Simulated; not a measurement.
Starting structure for a constructed model of the (100) surface of bcc Fe, ferromagnetic, a layer of Sc in place of the second plane (bottom of the slab: a bare face, its two planes held).

```xyz
6
Lattice="2.8307 0.0000 0.0000 0.0000 2.8307 0.0000 0.0000 0.0000 24.0000" Properties=species:S:1:pos:R:3 pbc="T T T"
Fe     1.4154     1.4154     8.2336
Fe     0.0000     0.0000     9.6490
Fe     1.4154     1.4154    11.0643
Fe     0.0000     0.0000    12.4797
Sc     1.4154     1.4154    14.1230
Fe     0.0000     0.0000    15.7664
```

The numbers are results of PBE (plane waves to 420 eV, PAW), not measurements.

Set-up: 6 atoms, 7.5 Å thick at the start (thin: gaps and levels are the slab's own); mesh 13x13x1; 0.1 eV smearing; dipole correction on; 2 atoms held, the rest relaxed; held to the start's symmetry, so lower structures may exist; spin-polarised, no spin-orbit, no U. Held atoms (counted from 1): 1, 2.

Problem. Which atoms move most when this structure relaxes, how far, and what energy is gained?

Solution. the energy falls by 0.34 eV. The run ends with a moment of 11.1 μB a cell. It is one candidate, not shown to be the stable structure of the face. Moves over a fifth of the largest (Å, atoms counted from 1):

```tsv
atom	Δx	Δy	Δz
Fe6	0.00	0.00	0.46
Sc5	0.00	0.00	0.15
```

Path of the relaxation:

| step | E − E_final (eV) | largest force component (eV/Å) |
|---|---|---|
| 1 | 0.338 | 1.431 |
| 2 | 0.100 | 0.741 |
| 3 | 0.006 | 0.144 |
| 4 | 0.001 | 0.034 |
| 5 | 0.000 | 0.005 |
